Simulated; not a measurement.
Base system: NiSi2 (space group Fm-3m, No. 225; a = 5.4446 Å; non-magnetic). Axes: x, y, z lie along the cube axes.

Computed with PBE (PAW; 420 eV plane waves; no spin-orbit coupling).

Before the change:

| Property | Value |
|---|---|
| Pressure | 0.0 GPa |
| Shortest interatomic distance | 2.358 Å |

Now apply this change: tensile biaxial strain of 0.14 % in the plane normal to [110], as in epitaxy on a mismatched substrate; the out-of-plane cell vector and the atoms relax.

Question: What happens to the pressure, shortest interatomic distance and energy relative to the base?

Answer: The pressure (mean of the normal stresses, compression positive) goes from zero to -0.3 GPa; the shortest interatomic distance stays 2.358 Å; the energy is nearly the same.

A biaxial case was relaxed in a doubled cell and then solved in the primitive one. Without a gap, meshes like the base's 15×15×15 leave anisotropic stresses uncertain by several tenths of a GPa, and small strain energies with them. Stability against distortions was not tested. Seeded moments were not kept for the base. The final runs are not spin-polarised.
